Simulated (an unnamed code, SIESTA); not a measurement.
An unnamed-code input for a self-consistent single point of MnO (Fm-3m, 4 atoms in the cell) (DFT, PBE, plane waves, PAW files):

Unnamed-code input:
```yaml
crystal:
  lattice:
    - [4.30768800, 2.15384400, 2.15384400]
    - [2.15384400, 4.30768800, 2.15384400]
    - [2.15384400, 2.15384400, 4.30768800]
  atoms:
    - { symbol: Mn, position: [0.00000000, 0.00000000, 0.00000000], spin: 5.0 }
    - { symbol: Mn, position: [0.50000000, 0.50000000, 0.50000000], spin: -5.0 }
    - { symbol: O, position: [0.25000000, 0.25000000, 0.25000000] }
    - { symbol: O, position: [0.75000000, 0.75000000, 0.75000000] }
kpoints:
  mp_grid:
    grid: [7, 7, 7]
hamiltonian:
  xc: pbe
  pseudopotentials:
    paw: { folder: ./paw }
    kind: paw
magnetization:
  spin_polarized: true
scf:
  occupations:
    method: fermi_dirac
    width: 0.01
output:
  forces: true
  eigenvalues: true
  stress: true
```

Problem. Write the same calculation as an input for SIESTA.

Solution. One input that does it (others would too):

```
# files in the folder: Mn.psml O.psml (PseudoDojo PBE standard)
SystemName  MnO
SystemLabel siesta

NumberOfAtoms                4
NumberOfSpecies              2
%block ChemicalSpeciesLabel
  1 25 Mn
  2 8 O
%endblock ChemicalSpeciesLabel
LatticeConstant              1.0 Bohr
%block LatticeVectors
     8.140350550    4.070175275    4.070175275
     4.070175275    8.140350550    4.070175275
     4.070175275    4.070175275    8.140350550
%endblock LatticeVectors
AtomicCoordinatesFormat      Ang
%block AtomicCoordinatesAndAtomicSpecies
     0.000000000    0.000000000    0.000000000  1
     4.307688000    4.307688000    4.307688000  1
     2.153844000    2.153844000    2.153844000  2
     6.461532000    6.461532000    6.461532000  2
%endblock AtomicCoordinatesAndAtomicSpecies

XC.functional                GGA
XC.authors                   PBE
PAO.BasisSize                DZP
PAO.EnergyShift              0.01 Ry
MeshCutoff                   350 Ry
%block kgrid.MonkhorstPack
    7   0   0  0.0
    0   7   0  0.0
    0   0   7  0.0
%endblock kgrid.MonkhorstPack
OccupationFunction           FD
ElectronicTemperature        116.05 K
Spin                         polarized
%block DM.InitSpin
  1 +5.00
  2 -5.00
  3 +0.00
  4 +0.00
%endblock DM.InitSpin

MaxSCFIterations             150
SCF.Mixer.Method             Broyden
SCF.Mixer.Weight             0.1
SCF.Mixer.History            8
SCF.DM.Tolerance             1.0E-04
Diag.ParallelOverK           true
WriteForces                  true
Charge.Mulliken              end
```

Basis, cutoffs, solver keys and any potentials are the target program's own. This input uses DFT, GGA PBE, numerical atomic orbitals DZP, PseudoDojo PBE standard norm-conserving potentials (rewritten from UPF to PSML). Both were run: pressure 16.36 GPa in the unnamed code and 16.44 in SIESTA; gap on the mesh 1.028 eV in the unnamed code and 1.274 in SIESTA; size of the net moment 0.00 μB/atom in the unnamed code and 0.00 in SIESTA. The unnamed code's pressure includes its correction for the finite plane-wave basis; without it, it would be 15.79 GPa.

On the unnamed code: the starting cell has typed, rounded lattice constants, without a prior relaxation at this level. Its lattice was rescaled by a random factor within 2.5 % of one. For this run, on top of that: lattice scaled by 0.98. The magnetic order is the one reached from the typed start; others were not searched systematically. With a pressure of about 16 GPa the cell is away from its equilibrium volume at this level.

On SIESTA: the starting cell has typed, rounded lattice constants, without a prior relaxation at this level. Its lattice was rescaled by a random factor within 2.5 % of one. For this run, on top of that: lattice scaled by 0.98. The magnetic order is the one reached from the typed start; others were not searched systematically. Values carry the incompleteness of an atom-centred basis. With a pressure of about 16 GPa the cell is away from its equilibrium volume at this level.
